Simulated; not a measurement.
Output of an unnamed-code run (abridged):

```
WARN dft: RAYON_NUM_THREADS=1 ignored (pool sized by the plan → 1); use --threads N
Pseudopotentials: kind: paw
Pseudopotential: Au, paw, valence charge 19
Crystal: 4 atoms, lattice volume = 196.196 Å³
Basis set: ecut = 420 eV, 3735 PW (Γ), exchange–correlation on 40×60×300 points (8 copies of the dense FFT grid, shifted against one another)
Bands: 46, of which v1, the nominal top of the filled ones, is band 38 counted from 1 (37 counted from 0)
Symmetry: 16 space group operations
Space group: P4/nmm (ITA 129), of the structure as read, at distance tolerance 5.8e-5 Å
k-points: 21 of 100
Initial density: superposition of atomic densities (neutral atoms: chi_scale 0, normalization atom)
Initial wavefunctions: pseudopotential atomic-orbital guess
Eigensolver: davidson
Functional: x = pbe(κ = 0.804, μ = 0.2195149727645171), c = pbe(β = 0.06672455060314922)
SCF iter   1: F=—  HF=-52604.695805 eV  |F-HF|=—  |Δ(HF+E_count)|=         —  Δρ=3.70e-2  dr2=3.42e0  ethr=3.10e-3  ⟨swp⟩=7.6  Hψ=4084  notcnv=0  defer=4
all-band conjugate gradients solve this SCF's bands
preconditioner: auto → LDOS
SCF iter   2: F=—  HF=-52604.790796 eV  |F-HF|=—  |Δ(HF+E_count)|=   9.50e-2  Δρ=4.01e-2  dr2=3.06e0  ethr=3.10e-3  ⟨swp⟩=3.0  Hψ=2306  notcnv=0  defer=48
SCF iter   3: F=—  HF=-52603.812379 eV  |F-HF|=—  |Δ(HF+E_count)|=   9.78e-1  Δρ=2.47e-3  dr2=1.29e-2  ethr=3.10e-3  ⟨swp⟩=2.4  Hψ=1776  notcnv=0  defer=46
SCF iter   4: F=—  HF=-52603.810650 eV  |F-HF|=—  |Δ(HF+E_count)|=   1.73e-3  Δρ=8.29e-4  dr2=2.24e-3  ethr=1.70e-5  ⟨swp⟩=3.3  Hψ=2248  notcnv=0  defer=46
SCF iter   5: F=—  HF=-52603.810538 eV  |F-HF|=—  |Δ(HF+E_count)|=   1.12e-4  Δρ=3.32e-4  dr2=2.27e-4  ethr=2.94e-6  ⟨swp⟩=2.0  Hψ=1383  notcnv=0  defer=46
SCF iter   6: F=—  HF=-52603.810591 eV  |F-HF|=—  |Δ(HF+E_count)|=   5.21e-5  Δρ=8.67e-5  dr2=1.06e-5  ethr=2.98e-7  ⟨swp⟩=2.2  Hψ=1494  notcnv=0  defer=46
SCF iter   7: F=—  HF=-52603.810441 eV  |F-HF|=—  |Δ(HF+E_count)|=   1.50e-4  Δρ=1.69e-5  dr2=5.05e-7  ethr=1.40e-8  ⟨swp⟩=2.3  Hψ=1504  notcnv=0  defer=46
SCF iter   8: F=-52603.810442 eV  HF=-52603.810441 eV  |F-HF|=3.15e-8  |Δ(HF+E_count)|=   5.60e-7  Δρ=5.70e-6  dr2=9.15e-8  ethr=1.32e-10  ⟨swp⟩=13.8  Hψ=4779  notcnv=0
SCF 1 converged in 8 iterations: F = -52603.810442 eV  dr2 = 9.15e-8
SCF converged after 8 iterations
Free energy (F): -52603.810442 eV
Harris-Foulkes:  -52603.810441 eV  (|F-HF|=3.15e-8)
Internal energy: -52603.796150 eV  (E = F + TS)
E sigma→0 (E₀):  -52603.803296 eV
Entropy (-TS):   -0.014292 eV (-3.573 meV/atom)
Fermi energy:    3.814348 eV
--- Per-component energies (eV) ---
  E_band       = -2063.298952
  E_kinetic    = 2307.453506
  E_local      = -95464.422119  (includes V_loc(G=0)·N_el)
  E_nonlocal   = 393.397835
  E_hartree    = 46663.687957
  E_xc         = -856.738665
  E_vxc        = -1039.530148  (∫ρ·V_xc dr)
  E_paw        = -38927.920785  (= ΣΔE_a)
  E_vpaw       = -1587.623501  (= ΣTr[D̂ρ^β])
  E_aug_tail   = 0.006473  (compensation charges beyond the density's cutoff)
  E_ewald      = 33280.739649
  E_smearing   = -0.014292  (= −TS)
  E_closure    = 0.000000  (closes the sum)
  Σ components = -52603.810442   (vs F -52603.810442, Δ=0.00e0)
--- Forces (eV/Å), atoms counted from 1 ---
  atom   1  Au     0.00000000     0.00000000    -0.07261942
  atom   2  Au     0.00000000     0.00000000     0.28634006
  atom   3  Au     0.00000000    -0.00000000    -0.28634006
  atom   4  Au     0.00000000     0.00000000     0.07261942
  max |Σ_I F_I| component: 1.39e-17 eV/Å
--- Stress (GPa, compression-positive) ---
       -2.917572       0.000000       0.000000
        0.000000      -2.917572       0.000000
        0.000000       0.000000      -1.339002
  P = ⅓ Tr σ = -2.3914 GPa (-23.914 kbar)
  The stress holds the Pulay correction. Without it, at fixed plane waves, as pw.x and ABINIT print it: P = -2.4105 GPa
--- Band table (eV; the first three rows and the last of 21) ---
  k-point 0: bands = ["-101.4380", "-101.4327", "-100.9939", "-100.9939", "-52.8519", "-52.7788", "-52.7788", "-52.7753", "-52.7468", "-52.7468", "-52.3445", "-52.3445", "-52.3445", "-52.3445", "-52.3234", "-52.3228", "-4.6923", "-3.2240", [...]
  k-point 1: bands = ["-101.4376", "-101.4326", "-100.9937", "-100.9937", "-52.8502", "-52.7928", "-52.7774", "-52.7697", "-52.7547", "-52.7469", "-52.3522", "-52.3522", "-52.3440", "-52.3440", "-52.3227", "-52.3223", "-4.4872", "-3.0553", [...]
  k-point 2: bands = ["-101.4366", "-101.4323", "-100.9930", "-100.9930", "-52.8469", "-52.8156", "-52.7740", "-52.7734", "-52.7691", "-52.7475", "-52.3724", "-52.3722", "-52.3426", "-52.3426", "-52.3210", "-52.3210", "-3.9202", "-2.6941", [...]
  k-point 20: bands = ["-101.4303", "-101.4303", "-100.9889", "-100.9889", "-52.8613", "-52.8613", "-52.8152", "-52.8152", "-52.7967", "-52.7967", "-52.4187", "-52.4187", "-52.4185", "-52.4185", "-52.3126", "-52.3126", "-2.1983", "-2.1983", [...]
```

The structure:

```
CELL_PARAMETERS angstrom
      2.96901     0.00000     0.00000
     -2.96901     2.96901     0.00000
      0.00000     0.00000    22.25690
ATOMIC_POSITIONS crystal
  Au 0.00000 0.00000 0.45315
  Au 0.00000 0.50000 0.35944
  Au 0.00000 0.00000 0.64056
  Au 0.00000 0.50000 0.54685
```

Task: Reconstruct the input of this run.

Result: Other spellings and defaults could give the same log, and not every line can be read from it. The input that was run (DFT, PBE, plane waves, PAW files):

Unnamed-code input:
```yaml
# Au
crystal:
  lattice:
    - [2.969014, 0.000000, 0.000000]
    - [-2.969014, 2.969014, 0.000000]
    - [0.000000, 0.000000, 22.256900]
  atoms:
    - { symbol: Au, position_ang: [0.000000, 0.000000, 10.085603] }
    - { symbol: Au, position_ang: [1.484507, 1.484507, 7.999998] }
    - { symbol: Au, position_ang: [0.000000, 0.000000, 14.256902] }
    - { symbol: Au, position_ang: [1.484507, 1.484507, 12.171297] }
basis:
  ecutwfc: 420.0
kpoints:
  mp_grid: { grid: [10, 10, 1] }
hamiltonian:
  xc: pbe
  pseudopotentials: { paw: { folder: ./paw }, kind: paw }
scf:
  occupations: { method: gaussian, width: 0.136 }
output:
  forces: true
  eigenvalues: true
  stress: true
```

The starting cell comes from a database of computed structures (which also holds hypothetical and non-ambient phases and stackings), without a prior relaxation at this level. The slab is cut from that crystal, and its faces are unrelaxed. Its lattice was rescaled in the plane by a random factor within 2.5 % of one. Spin-orbit coupling is off.

The unnamed code is an electronic-structure program.
